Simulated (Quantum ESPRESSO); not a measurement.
# How a calculation on CdCO₃ (R-3c, 10 atoms in the cell) responds to its settings

```
CELL_PARAMETERS angstrom
      2.46020    -1.42040     5.43267
      0.00000     2.84079     5.43267
     -2.46020    -1.42040     5.43267
ATOMIC_POSITIONS crystal
  Cd 0.00000 0.00000 0.00000
  Cd 0.50000 0.50000 0.50000
  C  0.25000 0.25000 0.25000
  C  0.75000 0.75000 0.75000
  O  0.51140 0.98860 0.25000
  O  0.25000 0.51140 0.98860
  O  0.98860 0.25000 0.51140
  O  0.48860 0.01140 0.75000
  O  0.75000 0.48860 0.01140
  O  0.01140 0.75000 0.48860
```

Base run A: LDA (PZ), GBRV 1.5 ultrasoft (LDA) pseudopotentials (Quantum ESPRESSO), self-consistent single point.

Its settings: ecutwfc = 40 Ry; ecutrho = 200 Ry; occupations = smearing; smearing = cold; degauss = 0.0073499 Ry; potentials = {Cd: cd_lda_v1.uspp.F.UPF, C: c_lda_v1.2.uspp.F.UPF, O: o_lda_v1.2.uspp.F.UPF}; K_POINTS = automatic 7 7 7 0 0 0; conv_thr = 1e-11 Ry; mixing_beta = 0.4.

The starting cell comes from a database of published, mostly measured structures (it also holds non-ambient and calculated ones), without a prior relaxation at this level. In the base run, with a pressure of about -3 GPa the cell is away from its equilibrium volume at this level.

Runs:
- B: pseudopotentials: {Cd: cd_lda_v1.uspp.F.UPF, C: c_lda_v1.2.uspp.F.UPF, O: o_lda_v1.2.uspp.F.UPF} → {Cd: cd_pbesol_v1.uspp.F.UPF, C: c_pbesol_v1.2.uspp.F.UPF, O: o_pbesol_v1.2.uspp.F.UPF} [PBEsol]
- C: pseudopotentials: {Cd: cd_lda_v1.uspp.F.UPF, C: c_lda_v1.2.uspp.F.UPF, O: o_lda_v1.2.uspp.F.UPF} → {Cd: cd_pbe_v1.uspp.F.UPF, C: c_pbe_v1.2.uspp.F.UPF, O: o_pbe_v1.2.uspp.F.UPF}; input_dft: default → blyp [BLYP]
- D: pseudopotentials: {Cd: cd_lda_v1.uspp.F.UPF, C: c_lda_v1.2.uspp.F.UPF, O: o_lda_v1.2.uspp.F.UPF} → {Cd: cd_pbe_v1.uspp.F.UPF, C: c_pbe_v1.2.uspp.F.UPF, O: o_pbe_v1.2.uspp.F.UPF}; input_dft: default → wc [Wu-Cohen GGA]
- E: pseudopotentials: {Cd: cd_lda_v1.uspp.F.UPF, C: c_lda_v1.2.uspp.F.UPF, O: o_lda_v1.2.uspp.F.UPF} → {Cd: cd_pbe_v1.uspp.F.UPF, C: c_pbe_v1.2.uspp.F.UPF, O: o_pbe_v1.2.uspp.F.UPF}; input_dft: default → vdw-df2 [vdW-DF2]
- F: pseudopotentials: {Cd: cd_lda_v1.uspp.F.UPF, C: c_lda_v1.2.uspp.F.UPF, O: o_lda_v1.2.uspp.F.UPF} → {Cd: cd_pbe_v1.uspp.F.UPF, C: c_pbe_v1.2.uspp.F.UPF, O: o_pbe_v1.2.uspp.F.UPF}; input_dft: default → vdw-df-cx [vdW-DF-cx]
- G: pseudopotentials: {Cd: cd_lda_v1.uspp.F.UPF, C: c_lda_v1.2.uspp.F.UPF, O: o_lda_v1.2.uspp.F.UPF} → {Cd: cd_pbe_v1.uspp.F.UPF, C: c_pbe_v1.2.uspp.F.UPF, O: o_pbe_v1.2.uspp.F.UPF}; input_dft: default → rvv10 [rVV10]

| run | pressure (GPa) | largest force (eV/Å) | gap on the mesh (eV) |
|---|---|---|---|
| A | -3.48 | 0.043 | 2.768 |
| B | 1.90 | 0.319 | 2.833 |
| C | 10.94 | 0.527 | 3.030 |
| D | 2.66 | 0.474 | 2.799 |
| E | 11.76 | 0.602 | 2.972 |
| F | 3.45 | 0.571 | 2.906 |
| G | 6.87 | 0.641 | 2.785 |

Run C against A: The pressure goes from -3.48 to 10.94 GPa, the largest force goes from 0.043 to 0.527 eV/Å and the gap on the mesh goes from 2.768 to 3.030 eV.

Run F against A: The pressure goes from -3.48 to 3.45 GPa, the largest force goes from 0.043 to 0.571 eV/Å and the gap on the mesh goes from 2.768 to 2.906 eV.

Left out of this page: 3 runs of the series held back from this collection.
